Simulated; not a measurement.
# MoS2: element substitutions

The reference is MoS$_{2}$ in the 3R-MoS2 type structure (space group R3m, No. 160; a = 3.1157 Å, c = 17.3576 Å (hexagonal axes); layered, stacked along the Cartesian z axis).

Each row replaces one element on all its sites; cell and atoms are relaxed.

Levels (PAW, earlier PAW set): PBEsol-D3(BJ) (420 eV, without spin-orbit coupling); r2SCAN (500 eV, no spin-orbit coupling); PBEsol+SOC (420 eV, for MoPt2 600 eV, spin-orbit coupling included).

Band gaps by level, all at the geometries relaxed with PBEsol-D3(BJ):

```
case    PBEsol-D3(BJ)   r2SCAN  PBEsol+SOC
------  -------------  -------  ----------
base          0.50 eV  0.65 eV     0.48 eV
Mo → W        0.67 eV  0.82 eV     0.55 eV
S → Pt           zero     zero        zero
```

Single points use the geometry relaxed with PBEsol-D3(BJ). This level pulls the layers of MoS2 closer together than measured, which narrows its indirect gap in every column. The spin-orbit shifts are approximate. Spin-orbit coupling, missing from the scalar runs, can matter with W. Whether these cells are dynamically stable was not tested. As relaxed here, MoPt2 is a hypothetical phase, not in the database extracts checked. The runs without spin-orbit coupling are not spin-polarised. MoPt2 changed shape or symmetry markedly on relaxing and may have left the parent's structure type.
